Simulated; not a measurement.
An input for WTe2 on HfS2 (HfS2 octahedral (1T); WTe2 trigonal-prismatic (1H), a metastable form; facing atoms over hollows or bridges; layers strained to one cell):

Input:
```yaml
crystal:
  lattice:
    - [3.617733974, 0.0, 0.0]
    - [-1.808866987, 3.133049526, 0.0]
    - [0.0, 0.0, 27.62]
  atoms:
    - { symbol: S, position: [0.6666667, 0.3333333, 0.3258508] }
    - { symbol: Hf, position: [0.0, 0.0, 0.378349] }
    - { symbol: S, position: [0.3333333, 0.6666667, 0.4308472] }
    - { symbol: Te, position: [0.6666667, 0.3333333, 0.5430847] }
    - { symbol: W, position: [0.3333333, 0.6666667, 0.6086169] }
    - { symbol: Te, position: [0.6666667, 0.3333333, 0.6741492] }
  symmetry: { detect: true }
basis:
  ecutwfc: 420
  ecutrho_ratio: 4
  xc_grid: 2
kpoints:
  mp_grid: { grid: [9, 9, 1] }
hamiltonian:
  xc: pbe
  dispersion: d3bj
  pseudopotentials: { kind: paw }
scf:
  n_extra_bands: 11
  occupations: { method: fermi_dirac, width: 0.01 }
output:
  forces: true
  eigenstates:
    kpoints:
      - [0.0, 0.0, 0]
      - [0.333333, 0.333333, 0]
      - [-0.5, 0.0, 0]
      - [0.166667, 0.166667, 0]
    e_range: [-3, 3.5]
    localisation: true
efield:
  axis: 3
  dipole_correction: true
relax:
  f_tol: 0.012
  max_steps: 80
```

All values below come from PBE+D3(BJ) (plane waves to 420 eV, PAW). Spin–orbit coupling is left out. Its k-point mesh 9×9×1, Fermi–Dirac width 0.01 eV. A dipole correction is on.

Question: Write the closing report of this run, without the band table and long remarks, to eight decimals at most.

Answer: 
```
SCF converged after 7 iterations
Free energy (F): -41877.231403 eV
Harris-Foulkes:  -41877.231403 eV  (|F-HF|=1.81e-8)
Internal energy: -41877.230469 eV  (E = F + TS)
E sigma→0 (E₀):  -41877.230936 eV
Entropy (-TS):   -0.000934 eV (-0.156 meV/atom)
Fermi energy:    2.526521 eV
Dipole field:    D = 0.013909 V/Å  (p = 0.024064 e·Å, saw-weighted, corrected)
Work function:   Φ+ = 4.7763 eV   Φ− = 5.1604 eV
Levels:          The Fermi level and band energies are counted from a zero that moves with the ramp; work functions are not
--- Per-component energies (eV) ---
  E_band       = -1570.271558
  E_kinetic    = 1445.586105
  E_local      = -96725.406592  (includes V_loc(G=0)·N_el)
  E_nonlocal   = -1805.200845
  E_hartree    = 47936.885044
  E_xc         = -1009.039099
  E_vxc        = -887.199221  (∫ρ·V_xc dr)
  E_paw        = -26015.795419  (= ΣΔE_a)
  E_vpaw       = 528.362841  (= ΣTr[D̂ρ^β])
  E_aug_tail   = -0.000458  (compensation charges beyond the density's cutoff)
  E_efield     = 0.000167  (sawtooth field / dipole correction)
  E_vefield    = -0.138372  (∫n·V_field dr)
  E_ewald      = 34297.903665
  E_disp       = -2.163039  (pairwise vdW)
  E_smearing   = -0.000934  (= −TS)
  E_closure    = 0.000000  (closes the sum)
  Σ components = -41877.231403   (vs F -41877.231403, Δ=0.00e0)
--- Forces (eV/Å), atoms counted from 1 ---
  atom   1  S      0.00000000    0.00000000    -0.00499739
  atom   2  Hf     0.00000000     0.00000000     0.00152010
  atom   3  S     0.00000000     0.00000000     0.00198977
  atom   4  Te    0.00000000     0.00000000    -0.00034991
  atom   5  W      0.00000000    0.00000000    -0.00259019
  atom   6  Te    0.00000000     0.00000000     0.00439999
  max |Σ_I F_I| component: 2.76e-5 eV/Å
--- Relaxed structure (5 steps of the walk, 3 accepted, 0 SCFs on fresh bases) ---
  F+E_penalty+E_count = -41877.23140257 eV   max|allowed force component| = 4.993e-3 eV/Å
  atoms:
    - { symbol: S, position: [0.66666667, 0.33333333, 0.32695980] }
    - { symbol: Hf, position: [0.0, 0.0, 0.37953257] }
    - { symbol: S, position: [0.33333333, 0.66666667, 0.43243944] }
    - { symbol: Te, position: [0.66666667, 0.33333333, 0.54282225] }
    - { symbol: W, position: [0.33333333, 0.66666667, 0.60732397] }
    - { symbol: Te, position: [0.66666667, 0.33333333, 0.67181977] }
```

Cost: roughly 50 core-seconds.
